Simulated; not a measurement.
Defect migration in rhombohedral GeTe: interstitial Na, charge state +1. The step: a concerted move, in which Na travels most; the atom moves 3.22 Å along (0.34, 0.69, 0.18) of the unit cell; the moving atom starts with neighbours Ge at 2.82, Ge at 2.86, Ge at 2.89, Ge at 3.20; Te at 2.85, 2 Te at 2.89, Te at 2.93 Å and ends with Ge at 2.89, Ge at 2.91, 2 Ge at 2.93; 2 Te at 2.87, 2 Te at 2.89 Å. DFT values are from the program (plane-wave PAW, 420 eV unless said) in a cell of 54 host sites, spin-restricted, static, with no finite-size correction. The charge state is imposed; whether it is stable for some Fermi level was not computed. Sites that were not tried may lie lower. The start lies 0.15 eV above the lowest site run (PBE). For the PBE band: the saddle point's order was not checked.

```json
[
 {"Level": "PBE, one k-point at (0.125, 0.250, 0.250), band relaxed", "Forward barrier (eV)": "0.68", "Cost of the band or of the saddle's single point": "roughly 70 core-minutes"},
 {"Level": "PBE, a 2×2×2 k-point mesh shifted by half a step along c, same geometries", "Forward barrier (eV)": "0.59", "Cost of the band or of the saddle's single point": "roughly 8 core-minutes"},
 {"Level": "r2SCAN at 500 eV, one k-point at (0.125, 0.250, 0.250), same geometries", "Forward barrier (eV)": "[?]", "Cost of the band or of the saddle's single point": "about 4 core-minutes (a rough figure)"}
]
```

Some entries are withheld; supply them.


- r2SCAN at 500 eV, one k-point at (0.125, 0.250, 0.250), same geometries, Forward barrier (eV): 0.74

The program is a code for electronic structure.
